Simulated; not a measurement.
Ge vacancy (V_Ge) in hexagonal Ge2Sb2Te5 (Kooi stacking) (start: the Ge site; 81-site cell, 2×2×2 Γ-centred sampling), Ge-rich (Δμ(Ge) = 0.00 eV, the removed atom going to elemental germanium). Calculation: PBE-D3(BJ), PAW (plane waves to 420 eV). In charge state 0 (not spin-polarised) the formation energy is 0.34 eV. The cell with the vacancy is metallic, with holes in spread-out valence states, and no band-filling correction is applied, so this energy can depend on the cell size. The crystal has 0.77 × 10^22 Ge sites per cm³.

Question: Estimate the equilibrium concentration of the neutral vacancy at 900 K in the dilute limit, leaving out vibrational entropy and degeneracy.

Answer: kT = 0.0776 eV; c = N exp(−E_f / kT) = 0.77 × 10^22 × exp(−4.4) ≈ 10 × 10^19 cm^-3. An error of 0.2 eV in E_f moves this by a factor of 13.
